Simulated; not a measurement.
A structure of (Sn)8/(HgSe)4 zinc blende (110) superlattice on HgSe off equilibrium:

```xyz
24
Lattice="4.4279 0.0000 0.0000 0.0000 6.2572 0.0000 0.0000 0.0000 28.3414" Properties=species:S:1:pos:R:3 pbc="T T T"
Sn     0.0000     0.0000     0.0000
Sn     2.2140     1.5643     0.0000
Sn     2.2140     3.1286     2.4357
Sn     0.0000     4.6929     2.4357
Sn     0.0000     0.0000     4.8714
Sn     2.2140     1.5643     4.8714
Sn     2.2140     3.1286     7.3071
Sn     0.0000     4.6929     7.3071
Sn     0.0000     0.0000     9.7428
Sn     2.2140     1.5643     9.7428
Sn     2.2140     3.1286    12.1785
Sn     0.0000     4.6929    12.1785
Sn     0.0000     0.0000    14.6142
Sn     2.2140     1.5643    14.6142
Sn     2.2140     3.1286    17.0499
Sn     0.0000     4.6929    17.0499
Hg     0.0000     0.0000    19.3747
Se     2.2140     1.5643    19.3747
Hg     2.2140     3.1286    21.5886
Se     0.0000     4.6929    21.5886
Hg     0.0000     0.0000    23.8026
Se     2.2140     1.5643    23.8026
Hg     2.2140     3.1286    26.0165
Se     0.0000     4.6929    26.0165
```

Computed with PBE (plane waves to 420 eV, PAW). Scalar-relativistic, without spin–orbit coupling. Its k-point mesh 7×5×1, Fermi–Dirac width 0.01 eV.

Problem. What forces act on the atoms (eV/Å, in the order given), and what is the pressure?

Solution. 
```
atom     Fx      Fy      Fz
----  -----  ------  ------
Sn1   0.000  -1.138  -0.144
Sn2   0.000   1.044  -0.264
Sn3   0.000  -1.176   0.083
Sn4   0.000   0.864  -0.041
Sn5   0.000  -0.969   0.009
Sn6   0.000   1.038  -0.004
Sn7   0.000  -1.031   0.010
Sn8   0.000   0.995   0.004
Sn9   0.000  -1.031  -0.010
Sn10  0.000   0.995  -0.004
Sn11  0.000  -0.969  -0.009
Sn12  0.000   1.038   0.004
Sn13  0.000  -1.176  -0.083
Sn14  0.000   0.864   0.041
Sn15  0.000  -1.138   0.144
Sn16  0.000   1.044   0.264
Hg17  0.000  -0.400  -0.380
Se18  0.000   0.618  -0.379
Hg19  0.000   0.049   0.103
Se20  0.000   0.106   0.171
Hg21  0.000   0.049  -0.103
Se22  0.000   0.106  -0.171
Hg23  0.000  -0.400   0.380
Se24  0.000   0.618   0.379
```

Pressure: 3.25 GPa.
